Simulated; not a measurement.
## Input and output of a self-consistent single point for GeTe (R3m, 2 atoms in the cell) (unnamed code)

Computed with PBE, PAW files (plane waves; the unnamed code).

Input:

Unnamed-code input:
```yaml
# GeTe
crystal:
  lattice:
    - [2.047159, 1.181928, 3.595881]
    - [-2.047159, 1.181928, 3.595881]
    - [0.000000, -2.363857, 3.595881]
  atoms:
    - { symbol: Ge, position_ang: [-0.000000, -0.000001, 10.703823] }
    - { symbol: Te, position_ang: [-0.000000, -0.000001, 5.704258] }
basis:
  ecutwfc: 420.0 eV
kpoints:
  mp_grid:
    grid: [5, 5, 5]
hamiltonian:
  xc: pbe
  pseudopotentials:
    paw: { folder: ./paw }
    kind: paw
scf:
  occupations:
    method: gaussian
    width: 0.05 eV
output:
  forces: true
  eigenvalues: true
  stress: true
```

Output (repeated stretches shortened):

```
Pseudopotentials: kind: paw
Pseudopotential: Ge, paw, valence charge 14
Pseudopotential: Te, paw, valence charge 16
Crystal: 2 atoms, lattice volume = 52.203 Å³
Basis set: ecut = 420 eV, 1009 PW (Γ), exchange–correlation on 60×60×60 points (8 copies of the dense FFT grid, shifted against one another)
Bands: 19, of which v1, the nominal top of the filled ones, is band 15 counted from 1 (14 counted from 0)
Symmetry: 6 space group operations
Space group: R3m (ITA 160), of the structure as read, at distance tolerance 3.7e-5 Å
k-points: 19 of 125 (time reversal used)
Initial density: superposition of atomic densities (chi_scale 0.1, normalization cell, long waves kept (reshape's long-wave potential 0.00 eV rms))
Initial wavefunctions: pseudopotential atomic-orbital guess
Eigensolver: davidson
Functional: x = pbe(κ = 0.804, μ = 0.2195149727645171), c = pbe(β = 0.06672455060314922)
SCF iter   1: F=—  HF=-11275.185571 eV  |F-HF|=—  |Δ(HF+E_count)|=         —  Δρ=1.64e-2  dr2=1.16e-1  ethr=3.10e-3  ⟨swp⟩=6.8  Hψ=2009  notcnv=0
all-band conjugate gradients solve this SCF's bands
preconditioner: auto → none
SCF iter   2: F=—  HF=-11275.180648 eV  |F-HF|=—  |Δ(HF+E_count)|=   4.92e-3  Δρ=7.81e-3  dr2=2.35e-2  ethr=3.85e-4  ⟨swp⟩=2.2  Hψ=595  notcnv=0
SCF iter   3: F=—  HF=-11275.183166 eV  |F-HF|=—  |Δ(HF+E_count)|=   2.52e-3  Δρ=1.42e-3  dr2=6.91e-4  ethr=7.82e-5  ⟨swp⟩=3.0  Hψ=662  notcnv=0
SCF iter   4: F=—  HF=-11275.182715 eV  |F-HF|=—  |Δ(HF+E_count)|=   4.50e-4  Δρ=3.55e-4  dr2=4.13e-5  ethr=2.30e-6  ⟨swp⟩=2.0  Hψ=595  notcnv=0
SCF iter   5: F=—  HF=-11275.182736 eV  |F-HF|=—  |Δ(HF+E_count)|=   2.03e-5  Δρ=8.65e-5  dr2=2.93e-6  ethr=1.38e-7  ⟨swp⟩=2.0  Hψ=646  notcnv=0
SCF iter   6: F=-11275.182736 eV  HF=-11275.182736 eV  |F-HF|=1.11e-8  |Δ(HF+E_count)|=   3.47e-7  Δρ=1.57e-5  dr2=8.61e-8  ethr=3.33e-10  ⟨swp⟩=5.8  Hψ=2101  notcnv=0
SCF 1 converged in 6 iterations: F = -11275.182736 eV  dr2 = 8.61e-8
SCF converged after 6 iterations
Free energy (F): -11275.182736 eV
Harris-Foulkes:  -11275.182736 eV  (|F-HF|=1.11e-8)
Internal energy: -11275.182736 eV  (E = F + TS)
E sigma→0 (E₀):  -11275.182736 eV
Fermi energy:    10.206203 eV
--- Per-component energies (eV) ---
  E_band       = -380.093450
  E_kinetic    = 264.663746
  E_local      = -3640.291401  (includes V_loc(G=0)·N_el)
  E_nonlocal   = 278.715764
  E_hartree    = 1780.638115
  E_xc         = -195.104407
  E_vxc        = -168.013487  (∫ρ·V_xc dr)
  E_paw        = -6678.414288  (= ΣΔE_a)
  E_vpaw       = -676.451476  (= ΣTr[D̂ρ^β])
  E_aug_tail   = 0.000104  (compensation charges beyond the density's cutoff)
  E_ewald      = -3085.390369
  E_smearing   = -0.000000  (= −TS)
  E_closure    = 0.000000  (closes the sum)
  Σ components = -11275.182736   (vs F -11275.182736, Δ=0.00e0)
--- Forces (eV/Å), atoms counted from 1 ---
  atom   1  Ge     0.00000000    -0.00000002     0.36731167
  atom   2  Te     0.00000000     0.00000002    -0.36731265
  max |Σ_I F_I| component: 9.79e-7 eV/Å
--- Stress (GPa, compression-positive) ---
        5.309640       0.000000       0.000000
       -0.000000       5.309640       0.000000
       -0.000000       0.000000       3.737122
  P = ⅓ Tr σ = 4.7855 GPa (47.855 kbar)
  The stress holds the Pulay correction. Without it, at fixed plane waves, as pw.x and ABINIT print it: P = 4.7571 GPa
--- Band table (eV; the first three rows and the last of 19) ---
  k-point 0: bands = ["-27.2820", "-27.2820", "-27.2648", "-27.2648", "-27.2577", "-14.9272", "-14.9272", "-14.9136", "-14.9136", "-14.9085", "-3.7271", "5.1939", "7.8454", "8.0521", "8.0521", "12.3378", "13.1463", "13.1463", "15.8103"]
  k-point 1: bands = ["-27.2819", "-27.2809", "-27.2649", "-27.2648", "-27.2571", "-14.9283", "-14.9264", "-14.9140", "-14.9139", "-14.9075", "-3.2932", "3.5279", "7.7114", "7.9013", "8.8173", "11.7911", "12.3040", "12.3338", "15.2429"]
  k-point 2: bands = ["-27.2819", "-27.2792", "-27.2650", "-27.2648", "-27.2559", "-14.9304", "-14.9255", "-14.9145", "-14.9141", "-14.9058", "-2.1837", "1.1548", "7.7242", "7.7538", "9.4855", "10.5466", "10.8475", "11.2051", "17.1891"]
  k-point 18: bands = ["-27.2822", "-27.2811", "-27.2640", "-27.2637", "-27.2565", "-14.9302", "-14.9276", "-14.9131", "-14.9123", "-14.9069", "-2.1268", "1.3182", "5.6737", "7.5161", "8.7188", "11.8708", "12.1227", "14.3731", "16.5626"]
```

The run converged in 6 iterations.

The starting cell comes from a database of computed structures (which also holds hypothetical and non-ambient phases and stackings), without a prior relaxation at this level. Its lattice was rescaled by a random factor within 2.5 % of one. Spin-orbit coupling is off. With a pressure of about 5 GPa the cell is away from its equilibrium volume at this level. The unnamed code's pressure includes its estimate of the finite-basis (Pulay) stress.
